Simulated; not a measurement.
Consider the following.

```yaml
crystal:
  lattice:
    - [3.43031, 0.00000, 0.00000]
    - [-1.71516, 2.97074, 0.00000]
    - [0.00000, 0.00000, 12.71890]
  atoms:
    - { symbol: Be, position: [0.33333, 0.66667, 0.06136] }
    - { symbol: Be, position: [0.66667, 0.33333, 0.56136] }
    - { symbol: Be, position: [0.66667, 0.33333, 0.93864] }
    - { symbol: Be, position: [0.33333, 0.66667, 0.43864] }
    - { symbol: S, position: [0.33333, 0.66667, 0.61006] }
    - { symbol: S, position: [0.66667, 0.33333, 0.11006] }
    - { symbol: S, position: [0.66667, 0.33333, 0.38994] }
    - { symbol: S, position: [0.33333, 0.66667, 0.88994] }
```

No spin polarisation.

Computed with plane-wave PAW DFT at the PBE-D3(BJ) level (unnamed code 420 eV), spin-orbit coupling left out, earlier PAW set. k-mesh 11×11×3 (Γ-centred); smearing 0.05 eV (Fermi–Dirac).

What is the computed gap character?

Indirect, K–Γ (64 % along) → M.

What band gap does the calculation give?

3.49 eV.

Predict the space group.

P6_3/mmc (No. 194).

What smallest direct gap does the calculation give?

4.26 eV.

Whether these cells are dynamically stable was not tested. The cell was made from GaS by this change: Ga → Be; the result is a hypothetical phase, not in the database extracts checked.
